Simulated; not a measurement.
A run: ZrB2 with a change (Sr on a Zr site); DFT with r2SCAN, PAW potentials and a 500 eV plane-wave cutoff, no spin-orbit coupling.

Input:

Input:
```yaml
crystal:
  lattice:
    - [6.3354008116, 0, 0]
    - [-3.1677004058, 5.486618046, 0]
    - [3.1677004058, 5.486618046, 3.5502590672]
  atoms:
    - { symbol: Sr, position: [-0.0121861802, -0.0093233547, 0.0089798397] }
    - { symbol: Zr, position: [-0.0027654517, 0.4954819052, 0.0011798634] }
    - { symbol: Zr, position: [0.505092112, 0.0034448637, 0.0012286356] }
    - { symbol: Zr, position: [0.5071216654, 0.5049869631, -0.0056323097] }
    - { symbol: B, position: [0.6443840123, 0.8146486218, 0.5154854982] }
    - { symbol: B, position: [0.6570573599, 0.3296927601, 0.5065441551] }
    - { symbol: B, position: [0.1759735766, 0.8400685146, 0.4904729787] }
    - { symbol: B, position: [0.1559876149, 0.3240136759, 0.5090825671] }
    - { symbol: B, position: [0.8378053631, 0.6698896526, 0.5010603997] }
    - { symbol: B, position: [0.8396504023, 0.1702958497, 0.4994151765] }
    - { symbol: B, position: [0.3261525991, 0.6563823427, 0.5070551297] }
    - { symbol: B, position: [0.334188093, 0.1678059615, 0.4982920264] }
basis: { ecutwfc: 500, ecutrho_ratio: 4, xc_grid: 4, fft_grid_basis: typed }
kpoints: { mp_grid: { grid: [11, 11, 11] } }
hamiltonian:
  xc: r2scan
  dispersion: none
  pseudopotentials: { kind: paw }
scf: { occupations: { method: fermi_dirac, width: 0.05 }, convergence: { dr2_threshold: 0.0000000012 } }
relax: { f_tol: 0.02, max_steps: 45 }
output: { forces: true, stress: true }
checkpoint: { write: state.ck, write_every: 1000 }
```

Output (explanatory and most iteration lines left out):

```
Relaxation: its limit of steps is 45 (relax.max_steps)
Pseudopotential: Sr, paw, valence charge 10
Pseudopotential: Zr, paw, valence charge 12
Pseudopotential: B, paw, valence charge 3
Crystal: 12 atoms, lattice volume = 123.407 Å³
Basis set: ecut = 500 eV, 3139 PW (Γ), exchange–correlation on 192×192×216 points (64 copies of the dense FFT grid, shifted against one another)
Bands: 47, of which v1, the nominal top of the filled ones, is band 35 counted from 1 (34 counted from 0)
Symmetry: 1 space group operations
Space group: P1 (ITA 1), of the structure as read, at distance tolerance 5.0e-5 Å
k-points: 666 of 1331 (time reversal used)
Functional: x = r2scan, c = r2scan; τ floored in thin density (d = 2e-4 eV/Å³)
SCF iter   1: F=—  HF=-17398.779725 eV  |F-HF|=—  |Δ(HF+E_count)|=         —  Δρ=8.28e-3  dr2=1.30e-1  dr2_τ=1.04e0  ethr=1.77e-3  ⟨swp⟩=7.0  Hψ=150994  notcnv=0  defer=669
SCF iter   2: F=—  HF=-17399.212328 eV  |F-HF|=—  |Δ(HF+E_count)|=   4.33e-1  Δρ=5.81e-3  dr2=5.16e-2  dr2_τ=1.01e-3  ethr=1.86e-4  ⟨swp⟩=2.6  Hψ=65266  notcnv=0  defer=3215
SCF 1 converged in 9 iterations: F = -17399.213732 eV  dr2 = 1.63e-10
relax step   1: F+E_penalty+E_count = -17399.21373240 eV  Δ(F+E_penalty+E_count) = +0.000e0 eV  max|allowed force component| = 1.816e0 eV/Å  Δτ_max = 0.0000 Å  (9 SCF iters, accepted)
Crystal: 12 atoms, lattice volume = 123.407 Å³
SCF iter   1: F=—  HF=-17399.041554 eV  |F-HF|=—  |Δ(HF+E_count)|=         —  Δρ=1.47e-2  dr2=9.81e-1  dr2_τ=1.64e0  ethr=1.40e-3  ⟨swp⟩=1.0  Hψ=120432  notcnv=0  defer=2862
SCF iter   2: F=—  HF=-17399.493701 eV  |F-HF|=—  |Δ(HF+E_count)|=   4.52e-1  Δρ=8.74e-3  dr2=3.53e-1  dr2_τ=1.63e-3  ethr=1.40e-3  ⟨swp⟩=2.9  Hψ=54232  notcnv=0  defer=2862
SCF 2 converged in 10 iterations: F = -17399.419313 eV  dr2 = 8.02e-11
relax step   2: F+E_penalty+E_count = -17399.41931299 eV  Δ(F+E_penalty+E_count) = -2.056e-1 eV  max|allowed force component| = 1.782e0 eV/Å  Δτ_max = 0.1097 Å  (10 SCF iters, accepted)
Crystal: 12 atoms, lattice volume = 123.407 Å³
SCF iter   1: F=—  HF=-17399.468424 eV  |F-HF|=—  |Δ(HF+E_count)|=         —  Δρ=1.05e-2  dr2=4.84e-1  dr2_τ=7.61e-1  ethr=7.02e-4  ⟨swp⟩=1.1  Hψ=107392  notcnv=0  defer=3152
SCF iter   2: F=—  HF=-17399.717055 eV  |F-HF|=—  |Δ(HF+E_count)|=   2.49e-1  Δρ=6.24e-3  dr2=1.77e-1  dr2_τ=7.64e-4  ethr=6.91e-4  ⟨swp⟩=2.6  Hψ=52513  notcnv=0  defer=3152
SCF 3 converged in 10 iterations: F = -17399.679669 eV  dr2 = 3.81e-11
relax step   3: F+E_penalty+E_count = -17399.67966914 eV  Δ(F+E_penalty+E_count) = -2.604e-1 eV  max|allowed force component| = 2.680e-2 eV/Å  Δτ_max = 0.0752 Å  (10 SCF iters, accepted)
Crystal: 12 atoms, lattice volume = 123.407 Å³
SCF iter   1: F=—  HF=-17399.679752 eV  |F-HF|=—  |Δ(HF+E_count)|=         —  Δρ=2.35e-4  dr2=1.24e-4  dr2_τ=1.20e-4  ethr=5.70e-6  ⟨swp⟩=2.7  Hψ=51657  notcnv=0  defer=3114
SCF iter   2: F=—  HF=-17399.679775 eV  |F-HF|=—  |Δ(HF+E_count)|=   2.37e-5  Δρ=1.42e-4  dr2=4.35e-5  dr2_τ=3.15e-7  ethr=1.77e-7  ⟨swp⟩=2.1  Hψ=48325  notcnv=0  defer=3114
SCF 4 converged in 6 iterations: F = -17399.679801 eV  dr2 = 1.58e-10
relax step   4: F+E_penalty+E_count = -17399.67980086 eV  Δ(F+E_penalty+E_count) = -1.317e-4 eV  max|allowed force component| = 1.401e-3 eV/Å  Δτ_max = 0.0022 Å  (6 SCF iters, accepted)
Crystal: 12 atoms, lattice volume = 123.407 Å³
SCF iter   1: F=—  HF=-17399.679801 eV  |F-HF|=—  |Δ(HF+E_count)|=         —  Δρ=3.04e-7  dr2=1.58e-10  dr2_τ=1.00e-11  ethr=1.00e-12  ⟨swp⟩=2.0  Hψ=124241  notcnv=0  defer=2808
SCF iter   2: F=-17399.679801 eV  HF=-17399.679801 eV  |F-HF|=1.46e-11  |Δ(HF+E_count)|=  4.00e-11  Δρ=2.11e-7  dr2=7.81e-11  dr2_τ=1.43e-12  ethr=1.00e-12  ⟨swp⟩=3.0  Hψ=80218  notcnv=0
SCF 5 converged in 2 iterations: F = -17399.679801 eV  dr2 = 7.81e-11
SCF converged after 2 iterations
[...]
E sigma→0 (E₀):  -17399.672067 eV
Entropy (-TS):   -0.015467 eV (-1.289 meV/atom)
Fermi energy:    14.773627 eV
--- Forces (eV/Å), atoms counted from 1 ---
  atom   1  Sr    -0.00018038     0.00001363     0.00060994
  atom   2  Zr    -0.00001255    -0.00004551     0.00140149
  atom   3  Zr     0.00001438     0.00001212     0.00132507
  atom   4  Zr    -0.00004907    -0.00007990     0.00124986
  atom   5  B      0.00024247     0.00004751    -0.00035202
  atom   6  B      0.00003816    -0.00011417    -0.00038109
  atom   7  B     -0.00008063    -0.00001377    -0.00108756
  atom   8  B     -0.00003643     0.00004325    -0.00043026
  atom   9  B      0.00009620     0.00019026    -0.00061964
  atom  10  B     -0.00000475    -0.00000671    -0.00099350
  atom  11  B     -0.00010864    -0.00007966    -0.00026713
  atom  12  B      0.00007644     0.00003498    -0.00045410
--- Stress (GPa, compression-positive) ---
       17.715084      -0.000161      -0.000079
       -0.000161      17.715011       0.000021
       -0.000079       0.000021      21.509231
  P = ⅓ Tr σ = 18.9798 GPa (189.798 kbar)
--- Relaxed structure (4 steps of the walk, 4 accepted, 0 SCFs on fresh bases) ---
  atoms:
    - { symbol: Sr, position: [-0.0026208648585533093, -0.00271169591841927, 0.002757451070029601] }
    - { symbol: Zr, position: [-0.0026082671324778846, 0.4973035188358807, 0.0027439807471401874] }
    - { symbol: Zr, position: [0.4973906252922929, -0.0027000143388625866, 0.0027459628256194177] }
    - { symbol: Zr, position: [0.4973873288365687, 0.4972979594165277, 0.0027476612255553927] }
    - { symbol: B, position: [0.6708107815022548, 0.8441715331486024, 0.5027671531458209] }
    - { symbol: B, position: [0.6708160786064953, 0.3238341410849114, 0.5027677880674714] }
    - { symbol: B, position: [0.16402232417067908, 0.8305989214425227, 0.5027800634002739] }
    - { symbol: B, position: [0.15047359622166157, 0.32382880221169696, 0.5027689773937754] }
    - { symbol: B, position: [0.8442541320010853, 0.6707164521976338, 0.5027731122923368] }
    - { symbol: B, position: [0.8306909486696701, 0.16393512669475763, 0.5027777426619455] }
    - { symbol: B, position: [0.32392709166044065, 0.6707299660331767, 0.5027648076089151] }
    - { symbol: B, position: [0.32391739172988154, 0.15038304539157, 0.502769259961117] }
```

The cell is small, so the values are those of an ordered compound at a high defect concentration; dilute-limit values will differ. The final runs are not spin-polarised. The cell was made from ZrB$_{2}$ (space group P6/mmm, No. 191) by this change: Sr on a Zr site. The defect cell is not spin-polarised.
